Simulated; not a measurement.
ZnS (model structure, started from the PtS type, P4₂/mmc, No. 131, 4 atoms in the cell): properties by level of theory

```json
[
 {"level (code)": "PBE", "equilibrium lattice constant a (Å)": "?", "lattice parameter c (Å)": "6.546", "enthalpy of formation (eV/atom)": "?"},
 {"level (code)": "PBEsol", "equilibrium lattice constant a (Å)": "?", "lattice parameter c (Å)": "?", "enthalpy of formation (eV/atom)": "-0.316"},
 {"level (code)": "PBE-D3(BJ)", "equilibrium lattice constant a (Å)": "3.552", "lattice parameter c (Å)": "6.501", "enthalpy of formation (eV/atom)": "-0.321"}
]
```

Task: Some entries are withheld; supply them.

Result: 
- PBE, equilibrium lattice constant a (Å): 3.616
- PBE, enthalpy of formation (eV/atom): -0.340
- PBEsol, equilibrium lattice constant a (Å): 3.545
- PBEsol, lattice parameter c (Å): 6.453

The program's density-functional and Hartree–Fock values are scalar-relativistic unless marked +SOC, with PAW data made under PBE.

The computed numbers hold no vibrational or temperature effects.

A model structure was made by putting elements into a prototype or built by hand; it is no filed structure, need not be a known phase, and can be a saddle point held by its symmetry.
